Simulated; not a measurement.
A structure of (CdS)6/(CdSe)2 wurtzite (10-10) superlattice on CdSe off equilibrium:

```xyz
32
Lattice="4.3832 0.0000 0.0000 0.0000 7.1544 0.0000 0.0000 0.0000 28.7462" Properties=species:S:1:pos:R:3 pbc="T T T"
Cd     0.0000     0.0000     0.0000
S      0.0000     2.6901     0.0000
Cd     2.1916     3.5772     1.1753
S      2.1916     6.2673     1.1753
Cd     2.1916     0.0000     3.5259
S      2.1916     2.6901     3.5259
Cd     0.0000     3.5772     4.7012
S      0.0000     6.2673     4.7012
Cd     0.0000     0.0000     7.0518
S      0.0000     2.6901     7.0518
Cd     2.1916     3.5772     8.2271
S      2.1916     6.2673     8.2271
Cd     2.1916     0.0000    10.5776
S      2.1916     2.6901    10.5776
Cd     0.0000     3.5772    11.7529
S      0.0000     6.2673    11.7529
Cd     0.0000     0.0000    14.1035
S      0.0000     2.6901    14.1035
Cd     2.1916     3.5772    15.2788
S      2.1916     6.2673    15.2788
Cd     2.1916     0.0000    17.6294
S      2.1916     2.6901    17.6294
Cd     0.0000     3.5772    18.8047
S      0.0000     6.2673    18.8047
Cd     0.0000     0.0000    21.2451
Se     0.0000     2.6901    21.2451
Cd     2.1916     3.5772    22.5103
Se     2.1916     6.2673    22.5103
Cd     2.1916     0.0000    25.0406
Se     2.1916     2.6901    25.0406
Cd     0.0000     3.5772    26.3058
Se     0.0000     6.2673    26.3058
```

All values below come from PBE (plane waves to 420 eV, PAW). Spin–orbit coupling is left out. Its k-point mesh 6×4×1, Fermi–Dirac width 0.01 eV.

What forces act on the atoms (eV/Å, in the order given), and what is the pressure?


```tsv
atom	Fx	Fy	Fz
Cd1	0.000	0.289	0.497
S2	0.000	-0.057	0.024
Cd3	0.000	0.123	-0.320
S4	0.000	-0.157	-0.395
Cd5	0.000	0.162	0.302
S6	0.000	-0.151	0.381
Cd7	0.000	0.146	-0.295
S8	0.000	-0.151	-0.378
Cd9	0.000	0.153	0.294
S10	0.000	-0.151	0.374
Cd11	0.000	0.150	-0.293
S12	0.000	-0.151	-0.374
Cd13	0.000	0.150	0.293
S14	0.000	-0.151	0.374
Cd15	0.000	0.153	-0.294
S16	0.000	-0.151	-0.374
Cd17	0.000	0.146	0.295
S18	0.000	-0.151	0.378
Cd19	0.000	0.162	-0.302
S20	0.000	-0.151	-0.381
Cd21	0.000	0.123	0.320
S22	0.000	-0.157	0.395
Cd23	0.000	0.289	-0.497
S24	0.000	-0.057	-0.024
Cd25	0.000	-0.117	-0.200
Se26	0.000	-0.112	0.357
Cd27	0.000	0.023	0.033
Se28	0.000	0.001	0.030
Cd29	0.000	0.023	-0.033
Se30	0.000	0.001	-0.030
Cd31	0.000	-0.117	0.200
Se32	0.000	-0.112	-0.357
```

Pressure: -1.82 GPa.
